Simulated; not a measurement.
Consider a (001) superlattice of 6 layers of MgO and 8 of TiN (both in the rock salt type), in-plane lattice that of MgO; the cell holds Mg6O6Ti8N8. TiN is a metal, and barriers are from its Fermi level to the edges of the other layer.

Level of theory: PBE (plane waves to 420 eV, PAW). No spin–orbit coupling; the runs are not spin-polarised. Its k-point mesh 12×12×2, Fermi–Dirac width 0.05 eV.

Question: Predict its period and band alignment.

Answer: 
```
Quantity                  Result
-----------------------  -------
period                   29.89 Å
in-plane lattice vector  3.008 Å
hole barrier (PBE)       3.36 eV
electron barrier (PBE)   1.11 eV
```
